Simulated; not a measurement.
Bond-angle distributions (per cent of the angles at each element, bins of 10°) of a relaxed model of amorphous silicon (Si80) at 2.31 g/cm³. All values below come from PBE, scalar-relativistic without spin-orbit coupling (plane waves to 420 eV, PAW).

The cell was made by melting and quenching with the CHGNet potential and then relaxed with DFT. The hot cell started wider than the set density and was brought back towards it in steps. It is the lowest in DFT energy of 4 quenches. It is a model cell: composition and starting density were chosen by hand, and all elements were melted together. No dispersion term was used. Its density started from a set value of 2.35 and ended at 2.31 g/cm³. The simulated quench (nominally 58 K/ps over its main leg) is rapid and tends to freeze in more defects than a deposited or slowly cooled glass has. A cell of this size samples the disorder only roughly. Volume and shape were free in the relaxation. On a 2×2×2 Γ-centred mesh force components of up to 0.25 eV/Å stay, since the relaxation ran on one k-point at (1/4, 1/4, 1/4).

Neighbours within Si-Si 2.70 Å count as bonded.

```json
[
 {"angle (°)": "50-60", "at Si": "1"},
 {"angle (°)": "60-70", "at Si": "1"},
 {"angle (°)": "70-80", "at Si": "3"},
 {"angle (°)": "80-90", "at Si": "6"},
 {"angle (°)": "90-100", "at Si": "17"},
 {"angle (°)": "100-110", "at Si": "31"},
 {"angle (°)": "110-120", "at Si": "23"},
 {"angle (°)": "120-130", "at Si": "10"},
 {"angle (°)": "130-140", "at Si": "5"},
 {"angle (°)": "140-150", "at Si": "3"},
 {"angle (°)": "150-160", "at Si": "1"},
 {"angle (°)": "160-170", "at Si": "0"},
 {"angle (°)": "170-180", "at Si": "0"}
]
```

They go with these counts of neighbours within the cut-offs, cation contacts included: Si mean 4.1, most often 4.
